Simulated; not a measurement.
**Migration barriers: Br vacancy in CaBr2 (Pnnm), charge state +1**

Defect: Br vacancy in CaBr2 (Pnnm), charge state +1. Level of theory: PBE, PAW (plane waves to 420 eV).

Cell of 48 host sites held at the relaxed PBE lattice; the Γ point alone; Fermi-Dirac width 0.01 eV, spin-restricted; finite-size errors left in. No zero-point or tunnelling terms. The charge state is imposed; whether it is stable for some Fermi level was not computed. Forms of the defect that were not tried may lie lower.

Barriers: single points on a 2×2×2 k-point mesh shifted by half a step at the bands' geometries (they differ from the bands' own by up to 0.08 eV, and are uncertain by about as much).

```csv
Route,Start site over the lowest site run (eV),Hop (Å),Forward barrier (eV),Backward barrier (eV),Neighbours at the start,Neighbours at the saddle,Saddle order,"Forward, on the band's own sampling (eV)"
a nearby Br atom hops onto the vacant site,0.00,3.84,0.38,0.38,"Ca at 2.88, Ca at 2.93, Ca at 3.00 Å","Ca at 2.79, Ca at 2.95 Å",not checked,0.32
a nearby Br atom hops onto the vacant site,0.00,3.87,0.41,0.41,"Ca at 2.90, 2 Ca at 2.96 Å","Ca at 2.78, Ca at 2.93 Å",not checked,0.37
a nearby Br atom hops onto the vacant site,0.00,3.57,0.67,0.67,"2 Ca at 2.84, Ca at 3.09 Å",2 Ca at 2.60 Å,"not checked, on a symmetry element",0.64
a nearby Br atom hops onto the vacant site,0.00,4.43,0.90,0.90,"2 Ca at 2.91, Ca at 2.93 Å","Ca at 3.20, Ca at 3.26 Å","not checked, on a symmetry element",0.81
```

Paths come from nudged elastic bands with a climbing image.  A band can be held on a symmetry element, so unchecked saddle points there may be too high.
